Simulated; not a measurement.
A computed series for PtS2: response to strain

Take PtS$_{2}$ in the CdI2 type structure (space group P-3m1, No. 164; a = 3.560 Å, c = 4.382 Å; layered; relaxed with 0.1 eV smearing) as the base. Axes: x lies along a and z along c of the hexagonal cell.

Strains are applied to the cell and any free atomic positions relax; under biaxial strain the out-of-plane vector relaxes too.

Computed with an electronic-structure code, PBEsol-D3(BJ), PAW, cutoff 420 eV, no spin-orbit coupling. This level pulls the layers much too close together: c is far shorter than in real PtS$_{2}$, and the base cell comes out metallic, whereas the real material is a semiconductor. The responses below belong to this collapsed cell.

Notes on the quantities. pressure: mean of the normal stresses, compression positive; energy relative to the base: free energy F.

```tsv
variant	pressure	energy relative to the base	shortest interatomic distance
base	0.0 GPa	0 meV/atom	2.374 Å
biaxial strain −1.41 %, plane normal [001], relaxed out of plane	[?]	–	2.364 Å
isotropic strain −0.31 %	1.0 GPa	+0.5 meV/atom	2.371 Å
isotropic strain +0.46 %	-1.4 GPa	+1.0 meV/atom	2.380 Å
uniaxial strain ε_xx = −0.68 %	0.9 GPa	[?]	2.369 Å
uniaxial strain ε_zz = +4.35 %	[?]	+6.4 meV/atom	2.380 Å
```

Q: What belongs in the blanks?

A: 
- biaxial strain −1.41 %, plane normal [001], relaxed out of plane, pressure: 2.8 GPa
- uniaxial strain ε_xx = −0.68 %, energy relative to the base: +0.6 meV/atom
- uniaxial strain ε_zz = +4.35 %, pressure: -2.0 GPa

Stability against distortions was not tested. The final runs are not spin-polarised.
